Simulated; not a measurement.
Given:

```yaml
crystal:
  lattice:
    - [2.50566, 0.00000, 0.00000]
    - [-1.25283, 2.16996, 0.00000]
    - [0.00000, 0.00000, 6.66189]
  atoms:
    - { symbol: B, position: [0.00000, 0.00000, 0.75000] }
    - { symbol: B, position: [0.00000, 0.00000, 0.25000] }
    - { symbol: N, position: [0.66667, 0.33333, 0.25000] }
    - { symbol: N, position: [0.33333, 0.66667, 0.75000] }
```

All values below come from PBE+D3BJ, rigid bands (plane waves, PAW, scalar-relativistic). Condition of this run: functional PBE, cell relaxed with it. Geometry: cell and atoms relaxed with PBE+d3bj.

**Question.** Predict the hole conductivity mass (n e² τ/σ) at 300 K, by direction if it differs.

**Answer.** 0.86 (x), 0.86 (y), 14.3 (z) mₑ.

**Question.** Predict the electron conductivity mass (n e² τ/σ) at 300 K, by direction if it differs.

**Answer.** 0.51 (x), 0.51 (y), 0.82 (z) mₑ.

**Question.** And the band gap?

**Answer.** 3.62 eV at this level; semilocal functionals usually fall short of the measured gap.

Rigid bands, one relaxation time for all states, no polarons. Spin-orbit coupling is left out. Geometry: cell and atoms relaxed with PBE+D3(BJ).
